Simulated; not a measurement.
Consider a periodic stack without vacuum, fluorite-type NiSi2 (0 0 1) on Si0.5Ge0.5, ordered in pairs of (001) planes (0 0 1), B on 2 of 2 substrate sites at each interface (film strained to the substrate, started from cuts of the bulks and a machine-learned relaxation): substrate slab Ge8B4Si12, film Ni8Si16, surface cells [[-2, 0], [-1, -1]] and [[-2, 0], [-1, -1]], film strained by +2.8 and +2.9 %, outermost planes Ge/Ge and Si/Ni as cut, which need not be the usual terminations and can put a slab off its formula. Its start:

```
CELL_PARAMETERS angstrom
      7.92656     0.00000    -0.37077
      0.00000     3.95784     0.03784
     -3.75076    -1.03387    26.22172
ATOMIC_POSITIONS crystal
  Ge 0.47892 0.08388 0.16244
  Ge 0.97891 0.08389 0.16244
  B  0.33069 0.55328 0.00756
  B  0.83057 0.55324 0.00754
  Ge 0.63299 0.12340 0.37791
  Ge 0.13298 0.12340 0.37791
  Ge 0.52722 0.59478 0.21924
  Ge 0.02722 0.59479 0.21924
  B  0.77418 0.12630 0.57061
  B  0.27418 0.12630 0.57061
  Ge 0.68027 0.63486 0.43442
  Ge 0.18027 0.63486 0.43442
  Si 0.68301 0.56686 0.05943
  Si 0.18318 0.56686 0.05944
  Si 0.19491 0.07659 0.10861
  Si 0.69491 0.07658 0.10860
  Si 0.81195 0.60326 0.27314
  Si 0.31195 0.60326 0.27314
  Si 0.34797 0.11316 0.32366
  Si 0.84797 0.11316 0.32366
  Si 0.96560 0.65082 0.48904
  Si 0.46560 0.65083 0.48904
  Si 0.49638 0.16234 0.54051
  Si 0.99638 0.16234 0.54051
  Ni 0.93763 0.53131 0.78489
  Ni 0.43763 0.53131 0.78489
  Ni 0.12144 0.01182 0.68785
  Ni 0.62145 0.01182 0.68785
  Ni 0.04707 0.53704 0.97882
  Ni 0.54711 0.53703 0.97877
  Ni 0.24761 0.05908 0.87795
  Ni 0.74764 0.05908 0.87795
  Si 0.65108 0.51033 0.73328
  Si 0.15108 0.51033 0.73328
  Si 0.90110 0.01264 0.73403
  Si 0.40110 0.01263 0.73403
  Si 0.84771 0.88056 0.63856
  Si 0.34771 0.88056 0.63856
  Si 0.67355 0.37809 0.62489
  Si 0.17355 0.37809 0.62489
  Si 0.76941 0.56749 0.92912
  Si 0.26936 0.56747 0.92914
  Si 0.03090 0.02957 0.93095
  Si 0.53089 0.02955 0.93093
  Si 0.96804 0.03816 0.83330
  Si 0.46802 0.03816 0.83330
  Si 0.71564 0.53761 0.82941
  Si 0.21564 0.53762 0.82942
```

The start was prepared with a machine-learned potential, and the result is one local minimum, with the in-plane cell held and forces under 0.04 eV/Å; the film can end far from its bulk form.

All values below come from PBE (plane waves to 420 eV, PAW). Spin–orbit coupling is left out; the runs are not spin-polarised; PBE gaps are too small against experiment. Its k-point mesh 4×7×1, Fermi–Dirac width 0.05 eV.

Task: Predict the relaxed interface.

Result: The interface area is 31.4 Å², the period is 25.92 Å and the gaps between the outermost planes at the two interfaces is 0.59 and 0.80 Å. The B–Si contacts across the interfaces within 1.22 times the sum of covalent radii comes out as 8, mean 2.13 Å. The B–Ni contacts across the interfaces within 1.22 times the sum of covalent radii is 3, mean 1.98 Å. The Ni–Si contacts across the interfaces within 1.22 times the sum of covalent radii is 2, mean 2.30 Å. The Si–Si contacts across the interfaces within 1.22 times the sum of covalent radii is 2, mean 2.49 Å and the estimate of the barrier comes out as withheld, since the two interfaces are unlike.
